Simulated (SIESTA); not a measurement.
Worked example: self-consistent single point of CoSi (P2_13, 8 atoms in the cell) in SIESTA.

Method: GGA PBE, numerical atomic orbitals DZP, PseudoDojo PBE standard norm-conserving potentials (rewritten from UPF to PSML) run with SIESTA 5.4.2.

The change in words: lattice scaled by 0.98. Reference geometry:
```xyz
8
Lattice="4.4410 0.0000 0.0000 0.0000 4.4410 0.0000 0.0000 0.0000 4.4410" Properties=species:S:1:pos:R:3 pbc="T T T"
Co     3.7930     2.8684     1.5725
Co     2.8684     1.5725     3.7930
Co     1.5725     3.7930     2.8684
Co     0.6479     0.6479     0.6479
Si     0.6952     1.5253     2.9157
Si     1.5253     2.9157     0.6952
Si     2.9157     0.6952     1.5253
Si     3.7458     3.7458     3.7458
```

Reference input (self-consistent single point, DFT, GGA PBE, numerical atomic orbitals DZP, PseudoDojo PBE standard norm-conserving potentials (rewritten from UPF to PSML)): XC.functional = GGA; XC.authors = PBE; potentials = PseudoDojo PBE standard; PAO.BasisSize = DZP; PAO.EnergyShift = 0.005 Ry; MeshCutoff = 350 Ry; kgrid.MonkhorstPack = 9 9 9; OccupationFunction = MP; OccupationMPOrder = 0; ElectronicTemperature = 1160.45 K; MaxSCFIterations = 150; SCF.Mixer.Method = Pulay. This run's input differs from it in these lines:

```diff
@@ -10,3 +10,3 @@
 %endblock ChemicalSpeciesLabel
-LatticeConstant              4.440977 Ang
+LatticeConstant              4.352157 Ang
 %block LatticeVectors
```

The program printed (abridged):

```
        iscf     Eharris(eV)        E_KS(eV)     FreeEng(eV)     dDmax    Ef(eV) dHmax(eV)
   scf:    1   -17004.829210   -17103.271193   -17103.276273  1.293483 -4.217384 13.684116
   scf:    2   -17099.542416   -17116.095428   -17116.102036  0.363427 -6.328085  5.535242
   scf:    3   -17120.457054   -17119.792858   -17119.798357  0.086819 -5.698895  0.445525
   scf:    4   -17119.931479   -17119.876844   -17119.882391  0.062270 -5.750012  0.140640
   scf:    5   -17119.876724   -17119.878305   -17119.883895  0.003681 -5.763609  0.044812
   scf:    6   -17119.879375   -17119.879046   -17119.884655  0.003926 -5.759523  0.006605
   scf:    7   -17119.879027   -17119.879043   -17119.884653  0.000428 -5.761167  0.008787
   scf:    8   -17119.879058   -17119.879053   -17119.884662  0.000100 -5.760473  0.001957
   scf:    9   -17119.879053   -17119.879053   -17119.884662  0.000033 -5.760295  0.000333
   scf:   10   -17119.879053   -17119.879053   -17119.884662  0.000004 -5.760300  0.000139
SCF Convergence by DM+H criterion
max |DM_out - DM_in|         :     0.0000042388
max |H_out - H_in|      (eV) :     0.0001388999
SCF cycle converged after 10 iterations

Using DM_out to compute the final energy and forces

siesta: E_KS(eV) =           -17119.8791

siesta: E_KS - E_eggbox =    -17119.8791

siesta: Atomic forces (eV/Ang):
     1   -0.070823    0.070821   -0.070823
     2    0.070823   -0.070825   -0.070823
     3   -0.070823   -0.070821    0.070823
     4    0.070823    0.070825    0.070823
     5   -0.050981    0.050986   -0.050986
     6    0.050981   -0.050976   -0.050976
     7   -0.050981   -0.050986    0.050986
     8    0.050981    0.050976    0.050976
   Tot   -0.000000   -0.000000    0.000000
   Max    0.070825
   Res    0.061705    sqrt( Sum f_i^2 / 3N )
   Max    0.070825    constrained

   [... lines left out ...]
siesta: FreeEng =    -17119.884662
   [... lines left out ...]
siesta:    -0.082311    0.000000    0.000000
siesta:     0.000000   -0.082311   -0.000000
siesta:     0.000000   -0.000000   -0.082311

siesta: Cell volume =         82.435383 Ang**3

siesta: Pressure (static):
siesta:                Solid            Molecule  Units
siesta:           0.00089648          0.00090248  Ry/Bohr**3
siesta:           0.08231144          0.08286229  eV/Ang**3
siesta:         131.87746049        132.76002022  kBar
```

The run converged in 10 iterations. Against the reference run the free energy rises by 19.8 meV/atom, the pressure goes from -2.22 to 13.19 GPa and the largest force goes from 0.039 to 0.123 eV/Å.

The starting cell comes from a database of computed structures (which also holds hypothetical and non-ambient phases and stackings), without a prior relaxation at this level. Its lattice was rescaled by a random factor within 2.5 % of one. For this run, on top of that: lattice scaled by 0.98. Spin polarisation is off. Values carry the incompleteness of an atom-centred basis. With a pressure of about 13 GPa the cell is away from its equilibrium volume at this level.

Cost on one core of a shared machine: roughly 4 min.
